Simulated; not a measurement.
A structure of antimonene on antimonene (facing atoms over hollows or bridges; antimonene a predicted or substrate-bound sheet, here free) off equilibrium:

```xyz
4
Lattice="4.0691 0.0000 0.0000 -2.0345 3.5239 0.0000 0.0000 0.0000 24.6300" Properties=species:S:1:pos:R:3 pbc="T T T"
Sb     0.0000     2.3493     9.0000
Sb     2.0345     1.1746    10.6400
Sb     0.0000     0.0000    13.9900
Sb     2.0345     1.1746    15.6300
```

Calculation: PBE (plane waves to 420 eV, PAW). No spin–orbit coupling. Its k-point mesh 9×9×1, Fermi–Dirac width 0.01 eV. A dipole correction is on.

Task: What forces act on the atoms (eV/Å, in the order given)?

Result: 
| atom | Fx | Fy | Fz |
|---|---|---|---|
| Sb1 | 0.000 | 0.000 | -0.126 |
| Sb2 | 0.000 | 0.000 | 0.133 |
| Sb3 | 0.000 | 0.000 | -0.157 |
| Sb4 | 0.000 | 0.000 | 0.151 |
